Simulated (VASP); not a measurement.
# MgSe: transverse stress against strain

MgSe (rock salt, Fm-3m, 20.209 Å³/atom and stress up to 0.01 GPa in the relaxed cell, cube axes along x, y and z) under an equal strain ε along x and y, with z held. PBEsol in VASP (plane waves, PAW), 480 eV, 10×10×10 Γ-centred mesh, Gaussian smearing 0.05 eV; ions are relaxed, or left where forces stay under 0.02 eV/Å, within the symmetry of each cell. Stress is positive for a compressed cell.

Here s stands for strain and y for stress zz.

| strain (%) | stress zz (GPa) |
|---|---|
| -1.50 | 1.07 |
| -1.00 | 0.71 |
| -0.50 | 0.36 |
| 0.00 | 0.01 |
| 0.50 | -0.33 |
| 1.00 | -0.66 |
| 1.50 | -0.99 |
| 3.00 | ? |

Fit y of the 7 rows that show it with a straight line. Means: s 0, y 0.024. About the means, the sum of products is -4.8050 and the sum of squares of s is 7.0000; the slope is their ratio. Least squares gives y = 0.024 - 0.6864·s. Residuals (row less fit): 0.016, 0.000, -0.007, -0.014, -0.011, 0.002, 0.016; standard error 0.013 (degrees of freedom: 5). The slope gives the elastic constant 2C12 = 68.6 ± 0.5 GPa (± standard error of the fit, which holds the terms cut off).

Problem. Estimate the missing y (s = 3.00); what did the run itself give?

Solution. y = 0.024 - 0.6864 × 3.0 = -2.035 GPa. The calculation gives -1.93 GPa, 0.105 GPa above the prediction (3.5 % of the range of y in the table once this row is filled in). The row lies outside the fitted rows, so this is an extrapolation. From the scatter of the fitted rows alone, a prediction at this place has a standard error of 0.021 GPa, so the miss is 5.0 times that.

A polynomial of degree 2 through the 12 other runs of the series gives -1.93 there, so most of the miss is curvature that the fit leaves out. Rows are the converged runs of the series near zero and its far end, less any whose ions stayed unrelaxed beside relaxed ones; series whose fitted rows scatter by over a few per cent of the range, as at a crossing or softening among them, aren't shown in this form. Most that stay on the fit to the last digits aren't either.
